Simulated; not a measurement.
Softest phonon (cm⁻¹; i marks imaginary) of NaNbO3 in the cubic perovskite structure at the wave vectors of a 2×2×2 supercell: harmonic, and from the free-energy Hessian of the stochastic self-consistent harmonic approximation. Plane waves, PAW; each cell fixed at the static size of its functional, times the isotropic strain in length where given. The cell was generated from a structure type, relaxed within its symmetry, and need not be the phase found at ambient conditions. Melting and other phases are not modelled, and a real frequency shows local stability alone: a distorted phase can still lie lower. No magnetic order is allowed for.

```json
[
 {"run": "PBEsol", "V (Å³/atom)": "12.27", "harmonic": "184i", "300 K": "21 ± 5.8", "1000 K": "59 ± 2.4"},
 {"run": "PBE", "V (Å³/atom)": "12.57", "harmonic": "204i", "300 K": "25 ± 3.2", "1000 K": "61 ± 2.6"}
]
```

How does PBE differ from PBEsol here, at zero strain?

PBE's static volume is +2.5 % against PBEsol's. Its softest harmonic mode is 204i against 184i cm⁻¹. At 300 K the two, 25 and 21 cm⁻¹, agree within their error bars, so no difference is resolved there, and under PBEsol the local stability at 300 K is left undecided. The softest mode need not be the same one in both.

The PAW data sets were generated under PBE and serve the other functionals too.
